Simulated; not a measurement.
Data:

```yaml
crystal:
  lattice:
    - [-2.89376, 2.89376, 4.35769]
    - [2.89376, -2.89376, 4.35769]
    - [2.89376, 2.89376, -4.35769]
  atoms:
    - { symbol: Si, position: [0.75000, 0.25000, 0.50000] }
    - { symbol: Si, position: [0.00000, 0.00000, 0.00000] }
    - { symbol: S, position: [0.07550, 0.12500, 0.45050] }
    - { symbol: S, position: [0.87500, 0.32550, 0.95050] }
    - { symbol: S, position: [0.67450, 0.62500, 0.54950] }
    - { symbol: S, position: [0.37500, 0.92450, 0.04950] }
```

No spin polarisation.

The values are results of r2SCAN, no spin-orbit coupling, earlier PAW set, not measurements. Settings: 8×8×8 k-points, 0.05 eV Fermi–Dirac smearing.

Task: What is the computed band gap?

Result: 3.77 eV.

Task: Predict the gap character.

Result: Direct to within the k-point sampling: both band edges fall on the mesh point k = (3/8, -3/8, 3/8) in the run's primitive reciprocal basis. The exact extrema may lie slightly off it and apart from each other.

Task: What is the computed width of the top valence band?

Result: 0.53 eV.

Load acts through the strain it causes; cell and atoms are relaxed under it. Stability against distortions was not tested. The cell was made from SiS₂ (space group I-42d, No. 122) by this change: pressure −2 GPa.
